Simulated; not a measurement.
Functionals compared on the (011) surface of C49 TiSi2 in its 1x1 cell (cut with top plane 2 Si, bottom plane 2 Si), outermost plane spacing 0.51 Å in the ideal cut, with 2 Si a cell over the bulk's ratio, in the program (plane waves, PAW). The structure was relaxed with PBE; the other rows are single points on it. Cutoff 420 eV (500 eV for r2SCAN).

Model: 38-atom slab, Si26Ti12, 10.4 Å thick at the start (thin: gaps and levels are the slab's own), 11x3x1 mesh, Fermi-Dirac 0.1 eV, dipole correction, all atoms relaxed; symmetry of the start imposed; no spin, no spin-orbit, no U. These notes are the PBE run's.

```
functional  work function of the top face (eV)         rough cost of the single point
----------  ----------------------------------  -------------------------------------
PBE                                       4.74                                      –
LDA                                       4.94            very roughly 6 core-minutes
PBEsol                                    4.79  about 6 core-minutes (a rough figure)
RPBE                                      4.66          around 6 core-minutes (rough)
r2SCAN                                    4.85  about 5 core-minutes (a rough figure)
```

The program is an electronic-structure code.
